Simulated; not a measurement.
Start from CeO2 in the fluorite structure (space group Fm-3m, No. 225; a = 5.464 Å). Axes: x, y, z lie along the cube axes.

Calculations: PBE, no SOC, earlier PAW set.

Base values:

The band gap is 1.87 eV.

Modification: a free-standing slab of 1 layer (3 atoms, 3 a layer) is cut normal to [111], with 15 Å of vacuum and the in-plane cell held at bulk.

Q: Estimate the effect on the change of the spacing d12 from its bulk value of 0.789 Å.

A: The change of the spacing d12 from its bulk value of 0.789 Å comes out as +0.3 %.

Q: What happens to the band gap?

A: The band gap shrinks by 0.11 eV to 1.76 eV.

Q: Predict the new gap character.

A: The gap character amounts to indirect, K–Γ (36 % along) → Γ.

No phonon test of stability was made. Starting moments died away, wholly or in part, for the base; another magnetic solution may exist. All final runs are without spin polarisation. Labels are those of the standard path for the cell's own space group.
